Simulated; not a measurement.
**Ga(P,As): Ga₂AsP**

A 16-atom cell of Ga(P,As) started in the wurtzite structure, site fractions P 0.500, As 0.500, short-range order 0.00 among the nearest mixed sites (0 is random, a negative value favours unlike neighbours), space group Pca2_1 at the end, an ordered arrangement that its symmetry holds.

The mixing enthalpy is taken against the end members in the wurtzite type (which need not be the stable form of GaP and GaAs), relaxed in the same cell and mesh.

All values below come from PBE (plane waves to 420 eV, PAW). Spin–orbit coupling is left out; PBE gaps are too small against experiment. Its k-point mesh 3×4×4, Fermi–Dirac width 0.01 eV.

- volume per atom = 22.21 Å³
- Ga–P bonds (within 1.22 times the sum of covalent radii) = 2.394 Å on average, from 2.385 to 2.407 (16)
- As–Ga bonds (within 1.22 times the sum of covalent radii) = 2.476 Å on average, from 2.472 to 2.480 (16)
- mixing enthalpy per site of the mixed sublattice = 9 meV
- departure of the mean lattice parameter from Vegard's line = under 0.15 %, inside the noise of the relaxations
- PBE gap over the mesh and listed points off it = 0.87 eV

```
CELL_PARAMETERS angstrom
      7.93709     0.00000     0.00000
      0.00000     6.85973     0.00000
      0.00000     0.00000     6.52653
ATOMIC_POSITIONS crystal
  Ga 0.99287 0.33925 0.00722
  Ga 0.50757 0.32652 0.99450
  Ga 0.24243 0.82652 0.99450
  Ga 0.75713 0.83925 0.00722
  Ga 0.24243 0.17348 0.49450
  Ga 0.75713 0.16075 0.50722
  Ga 0.50757 0.67348 0.49450
  Ga 0.99287 0.66075 0.50722
  P  0.99494 0.33525 0.37601
  As 0.50444 0.33176 0.37426
  As 0.24556 0.83176 0.37426
  P  0.75506 0.83525 0.37601
  As 0.24556 0.16824 0.87426
  P  0.75506 0.16475 0.87601
  As 0.50444 0.66824 0.87426
  P  0.99494 0.66475 0.87601
```
